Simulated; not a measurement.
# (InSb)7/(HgSe)7 zinc blende (110) superlattice on HgSe

A (110) superlattice of 7 layers of InSb and 7 of HgSe (both in the zinc blende type), in-plane lattice that of HgSe; the cell holds In7Sb7Hg7Se7. Offsets are the edge of HgSe less that of InSb.

Levels used, each named beside its values: PBE (plane waves to 420 eV, PAW); HSE06 (plane waves to 420 eV, PAW); HSE06 with spin-orbit coupling (plane waves to 420 eV, PAW). Geometries and values that name no level are of the first. Values not marked SOC have no spin–orbit coupling. Its k-point mesh 7×5×1, Fermi–Dirac width 0.01 eV. HSE06 ran on meshes of its own (4×3×1, 5×3×4, 5×3×5); its edges and gaps are taken over the mesh and over extra points off it, mostly where PBE has its edges.

- period: 32.66 Å
- in-plane lattice vector: 4.428 Å
- strain of bulk InSb held on this lattice, in plane and along the normal: -5.64 and -5.71 %, then +4.98 %
- PBE gap of the superlattice over the mesh and listed points off it: under 0.05 eV
- HSE06 gap of the superlattice over the mesh and listed points off it: 0.07 eV
- HSE06+SOC gap of the superlattice over the mesh and listed points off it: 0.16 eV
- valence offset with the HSE06 line-up: -0.77 eV

```
CELL_PARAMETERS angstrom
      4.42790     0.00000     0.00000
      0.00000     6.25722     0.00000
      0.00000     0.00000    32.66180
ATOMIC_POSITIONS crystal
  In 0.00000 0.97186 0.99694
  Sb 0.50000 0.24175 0.99908
  In 0.50000 0.46534 0.07428
  Sb 0.00000 0.73785 0.07248
  In 0.00000 0.96604 0.14806
  Sb 0.50000 0.23734 0.14925
  In 0.50000 0.46828 0.22398
  Sb 0.00000 0.73963 0.22398
  In 0.00000 0.96604 0.29990
  Sb 0.50000 0.23734 0.29871
  In 0.50000 0.46534 0.37368
  Sb 0.00000 0.73785 0.37547
  In 0.00000 0.97186 0.45102
  Sb 0.50000 0.24175 0.44888
  Hg 0.50000 0.50334 0.51680
  Se 0.00000 0.76314 0.52207
  Hg 0.00000 0.03214 0.58919
  Se 0.50000 0.27788 0.58842
  Hg 0.50000 0.52532 0.65659
  Se 0.00000 0.77516 0.65596
  Hg 0.00000 0.02330 0.72398
  Se 0.50000 0.27446 0.72398
  Hg 0.50000 0.52532 0.79136
  Se 0.00000 0.77516 0.79199
  Hg 0.00000 0.03214 0.85876
  Se 0.50000 0.27788 0.85953
  Hg 0.50000 0.50334 0.93115
  Se 0.00000 0.76314 0.92588
```
